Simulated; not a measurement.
Where the default PAW files enter, the runs use the earlier of the program's two default sets.

# Evanescent states of CsCl (Pm-3m, CsCl type, 2 atoms a cell, 35.6 Å³ an atom) along the normal of (110)

Level of theory: r2SCAN (plane waves, PAW).

The gap is the functional's own, uncorrected, and κ follows it; spin-orbit coupling is left out. Mid-gap values are interpolated between the computed energies.

Energies count from the valence-band top; κ is the least over a 8×6 mesh across the current.

```csv
E (eV),κ (1/Å),where
0.14,0.150,Γ
0.41,0.241,Γ
0.68,0.292,Γ
0.94,0.326,Γ
1.22,0.350,Γ
1.49,[?],Γ
1.75,[?],Γ
2.02,[?],Γ
2.29,[?],Γ
2.56,[?],Γ
2.83,[?],Γ
3.10,[?],Γ
3.38,[?],Γ
3.65,[?],Γ
3.92,[?],Γ
4.18,[?],Γ
4.46,0.326,Γ
4.72,0.304,Γ
5.00,0.277,Γ
5.26,0.242,Γ
5.54,0.197,Γ
5.80,0.112,Γ
```

**Question.** Some entries are withheld; supply them.

**Answer.** 
- 1.49, κ (1/Å): 0.367
- 1.75, κ (1/Å): 0.379
- 2.02, κ (1/Å): 0.387
- 2.29, κ (1/Å): 0.392
- 2.56, κ (1/Å): 0.393
- 2.83, κ (1/Å): 0.392
- 3.10, κ (1/Å): 0.388
- 3.38, κ (1/Å): 0.381
- 3.65, κ (1/Å): 0.372
- 3.92, κ (1/Å): 0.360
- 4.18, κ (1/Å): 0.345
